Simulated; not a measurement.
Band offsets of AlP less Ge at a (110) junction, both in the zinc blende type on the lattice of GaAs, plain interfaces, from a 7/7 superlattice relaxed at PBE. Every level ran on that geometry; hybrids on coarser meshes.

Levels used, each named beside its values: PBE (plane waves to 420 eV, PAW); HSE06 (plane waves to 420 eV, PAW); HSE06 with spin-orbit coupling (plane waves to 420 eV, PAW). Geometries and values that name no level are of the first. Values not marked SOC have no spin–orbit coupling; PBE gaps are too small against experiment. Its k-point mesh 8×6×1, Fermi–Dirac width 0.01 eV. HSE06 ran on meshes of its own (5×4×5, 4×3×1, 4×3×4, 4×3×5); its edges and gaps are taken over the mesh and over extra points off it, mostly where PBE has its edges.

```tsv
level	valence offset (eV)	conduction offset (eV)	alignment
HSE06	-1.36	+0.39	–
HSE06+SOC	-1.45	+0.37	type I
```

Task: Why is there no PBE row?

Result: PBE closes the gap, or all but closes it, in a layer or in the superlattice, so band counts don't tell its edges and its line-up can't be trusted.
